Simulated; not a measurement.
Input:

```
BeSe
1.0
   -0.01750     2.56413     2.59400
    2.56413    -0.01750     2.59400
    2.54663     2.54663     0.00000
Be Se
1 1
Direct
  0.99929   0.99929   0.00071
  0.25071   0.25071   0.24929
```

Computed with r2SCAN with spin-orbit coupling, rigid bands (plane waves, PAW). Condition of this run: uniaxial stress along [110] of 2 GPa (compression positive) (the target of the relaxation). Cell: cell and atoms relaxed with r2SCAN, then loaded as said.

Problem. What conductivity effective mass do dilute holes have at 300 K?

Solution. 0.48 (x), 0.48 (y), 0.61 (z) mₑ, from the diagonal elements of σ along the cubic axes. The equal x and y values don't mean isotropy in the plane: σ also has a large positive xy element, so holes are much lighter along the stress axis [110] than along [1-10].

Problem. Predict the electron conductivity mass (n e² τ/σ) at 300 K, by direction if it differs.

Solution. 0.41 (x), 0.41 (y), 0.28 (z) mₑ.

Problem. And the band gap?

Solution. 2.89 eV at this level; semilocal functionals usually fall short of the measured gap.

Rigid bands, one relaxation time for all states, no polarons.
